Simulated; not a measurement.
Formation energy of the charge states 0 to +3 of Ti interstitial in monoclinic ZrO2 (start: void with 3O nearest, no. 1; 96-site cell, 2×2×2 shifted sampling) against the Fermi level, O-rich (Δμ(Ti) = -9.15 eV, bounded by anatase TiO2; only phases computed here count, gases as isolated molecules at 0 K). The numbers are results of PBE, PAW (plane waves to 420 eV), not measurements.

Details: the +4 state (Ti⁴⁺, with an empty d shell) isn't included and may lie lowest at low Fermi levels; 96-site cell; 2×2×2 shifted k-points; charged states image-corrected; no Hubbard U; corrections pass 1 eV, so highly charged states may be off by several tenths; flagged in the runs: a host whose relaxation on this sampling wasn't shown to rest, a strain field that reaches the edge of the cell.

```json
[
 {"E_F − E_VBM (eV)": "0.00", "q = +3": "3.51", "q = +2": "5.75", "q = +1": "8.62", "q = 0": "11.84"},
 {"E_F − E_VBM (eV)": "0.42", "q = +3": "4.78", "q = +2": "6.60", "q = +1": "9.05", "q = 0": "11.84"},
 {"E_F − E_VBM (eV)": "0.85", "q = +3": "6.06", "q = +2": "7.45", "q = +1": "9.47", "q = 0": "11.84"},
 {"E_F − E_VBM (eV)": "1.27", "q = +3": "7.33", "q = +2": "8.30", "q = +1": "9.90", "q = 0": "11.84"},
 {"E_F − E_VBM (eV)": "1.70", "q = +3": "8.61", "q = +2": "9.15", "q = +1": "10.32", "q = 0": "11.84"},
 {"E_F − E_VBM (eV)": "2.12", "q = +3": "9.88", "q = +2": "10.00", "q = +1": "10.75", "q = 0": "11.84"},
 {"E_F − E_VBM (eV)": "2.55", "q = +3": "11.16", "q = +2": "10.85", "q = +1": "11.17", "q = 0": "11.84"},
 {"E_F − E_VBM (eV)": "2.98", "q = +3": "12.43", "q = +2": "11.70", "q = +1": "11.60", "q = 0": "11.84"},
 {"E_F − E_VBM (eV)": "3.40", "q = +3": "13.71", "q = +2": "12.55", "q = +1": "12.02", "q = 0": "11.84"}
]
```

Crossings of the lowest lines among these four charge states: (+3/+2) at 2.24 eV; (+2/+1) at 2.87 eV; (+1/0) at 3.22 eV.
